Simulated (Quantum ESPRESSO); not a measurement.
Worked example: self-consistent single point of Ba (Im-3m, 1 atom in the cell) in Quantum ESPRESSO

Method: PBE, SSSP 1.1.2 efficiency (PBE) pseudopotentials (plane waves; Quantum ESPRESSO 7.5).

Input as run:

```fortran
&control
  calculation = 'scf'
  prefix = 'run'
  outdir = './out'
  pseudo_dir = './'
  tprnfor = .true.
  tstress = .true.
/
&system
  ibrav = 0
  nat = 1
  ntyp = 1
  ecutwfc = 45
  ecutrho = 360
  occupations = 'smearing'
  smearing = 'marzari-vanderbilt'
  degauss = 0.0099958
/
&electrons
  conv_thr = 1.0d-8
  mixing_beta = 0.3
/
ATOMIC_SPECIES
Ba   137.3270  Ba.pbe-spn-kjpaw_psl.1.0.0.UPF
ATOMIC_POSITIONS crystal
Ba    0.0000000000    0.0000000000    0.0000000000
K_POINTS automatic
6 6 6  0 0 0
CELL_PARAMETERS angstrom
  -2.4723500000     2.4723500000     2.4723500000
   2.4723500000    -2.4723500000     2.4723500000
   2.4723500000     2.4723500000    -2.4723500000
```

Log, with long lists cut:

```
     file Ba.pbe-spn-kjpaw_psl.1.0.0.UPF: wavefunction(s)  5S 6S renormalized
     Message from routine setup:
     using ibrav=0 with symmetry is DISCOURAGED, use correct ibrav instead
     G-vector sticks info
     --------------------
     sticks:   dense  smooth     PW     G-vecs:    dense   smooth      PW
     Sum        1775     887    307                47177    16727    3367

     bravais-lattice index     =            0
     lattice parameter (alat)  =       8.0923  a.u.
     unit-cell volume          =     407.9308 (a.u.)^3
     number of atoms/cell      =            1
     number of atomic types    =            1
     number of electrons       =        10.00
     number of Kohn-Sham states=            9
     kinetic-energy cutoff     =      45.0000  Ry
     charge density cutoff     =     360.0000  Ry
     scf convergence threshold =      1.0E-08
     mixing beta               =       0.3000
     number of iterations used =            8  plain     mixing
     Exchange-correlation= SLA  PW   PBX  PBC
                           (   1   4   3   4   0   0   0)

     crystal axes: (cart. coord. in units of alat)
               a(1) = (  -0.577350   0.577350   0.577350 )
               a(2) = (   0.577350  -0.577350   0.577350 )
               a(3) = (   0.577350   0.577350  -0.577350 )

     reciprocal axes: (cart. coord. in units 2 pi/alat)
               b(1) = (  0.000000  0.866025  0.866025 )
               b(2) = (  0.866025  0.000000  0.866025 )
               b(3) = (  0.866025  0.866025  0.000000 )

     ./Ba.pbe-spn-kjpaw_psl.1.0.0.UPF
     Pseudo is Projector augmented-wave + core cor, Zval = 10.0
     Shape of augmentation charge: PSQ
     Using radial grid of 1251 points,  7 beta functions with:
     Q(r) pseudized with 0 coefficients

     atomic species   valence    mass     pseudopotential
     Ba               10.00   137.32700     Ba( 1.00)

     48 Sym. Ops., with inversion, found

   Cartesian axes

     site n.     atom                  positions (alat units)
         1        Ba     tau(   1) = (   0.0000000   0.0000000   0.0000000  )

     number of k points=    16  Marzari-Vanderbilt smearing, width (Ry)=  0.0100
                       cart. coord. in units 2pi/alat
        k(    1) = (   0.0000000   0.0000000   0.0000000), wk =   0.0092593
        k(    2) = (   0.1443376   0.1443376   0.0000000), wk =   0.1111111
        k(    3) = (   0.2886751   0.2886751   0.0000000), wk =   0.1111111
   [... 13 lines left out ...]

     Dense  grid:    47177 G-vectors     FFT dimensions: (  50,  50,  50)

     Smooth grid:    16727 G-vectors     FFT dimensions: (  36,  36,  36)

     Initial potential from superposition of free atoms

     starting charge       9.9830, renormalised to      10.0000

     Self-consistent Calculation

     iteration #  1     ecut=    45.00 Ry     beta= 0.30
     Davidson diagonalization with overlap
     ethr =  1.00E-02,  avg # of iterations =  7.5

     Threshold (ethr) on eigenvalues was too large:
     Diagonalizing with lowered threshold

     Davidson diagonalization with overlap
     ethr =  9.66E-06,  avg # of iterations =  8.4

     total energy              =    -436.17962708 Ry
     estimated scf accuracy    <       0.00091180 Ry

     iteration #  2     ecut=    45.00 Ry     beta= 0.30
     Davidson diagonalization with overlap
     ethr =  9.12E-06,  avg # of iterations =  1.0

     total energy              =    -436.17986944 Ry
     estimated scf accuracy    <       0.00045867 Ry

     iteration #  3     ecut=    45.00 Ry     beta= 0.30
     Davidson diagonalization with overlap
     ethr =  4.59E-06,  avg # of iterations =  2.0

     total energy              =    -436.17991693 Ry
     estimated scf accuracy    <       0.00001414 Ry

   [... 5 blocks of this kind left out ...]

     iteration #  9     ecut=    45.00 Ry     beta= 0.30
     Davidson diagonalization with overlap
     ethr =  8.85E-10,  avg # of iterations =  2.6

     total energy              =    -436.17992230 Ry
     estimated scf accuracy    <       0.00000011 Ry

     iteration # 10     ecut=    45.00 Ry     beta= 0.30
     Davidson diagonalization with overlap
     ethr =  8.85E-10,  avg # of iterations =  1.0

     End of self-consistent calculation

          k = 0.0000 0.0000 0.0000 (  2093 PWs)   bands (ev):

   -22.6536  -7.5744  -7.5744  -7.5744   3.4059   8.0510   8.0510   8.0510
     9.5031

          k = 0.1443 0.1443 0.0000 (  2080 PWs)   bands (ev):

   -22.6407  -7.7137  -7.6171  -7.5754   3.9215   7.6632   7.7221   8.5932
     9.1468

   [... 14 blocks of this kind left out ...]

     the Fermi energy is     6.2083 ev

!    total energy              =    -436.17992231 Ry
     estimated scf accuracy    <          2.9E-09 Ry
     smearing contrib. (-TS)   =      -0.00031503 Ry
     internal energy E=F+TS    =    -436.17960728 Ry

     The total energy is F=E-TS. E is the sum of the following terms:
     one-electron contribution =     -10.52074372 Ry
     hartree contribution      =       8.41182739 Ry
     xc contribution           =     -20.17470075 Ry
     ewald contribution        =     -38.94673907 Ry
     one-center paw contrib.   =    -374.94925113 Ry

     convergence has been achieved in  10 iterations

     Forces acting on atoms (cartesian axes, Ry/au):

     atom    1 type  1   force =     0.00000000    0.00000000    0.00000000

     Total force =     0.000000     Total SCF correction =     0.000000

          total   stress  (Ry/bohr**3)                   (kbar)     P=        5.63
   0.00003830  -0.00000000  -0.00000000            5.63       -0.00       -0.00
  -0.00000000   0.00003830  -0.00000000           -0.00        5.63       -0.00
  -0.00000000  -0.00000000   0.00003830           -0.00       -0.00        5.63

   JOB DONE.
```

The run converged in 10 iterations.

The starting cell has typed, rounded lattice constants, without a prior relaxation at this level. Its lattice was rescaled by a random factor within 2.5 % of one.
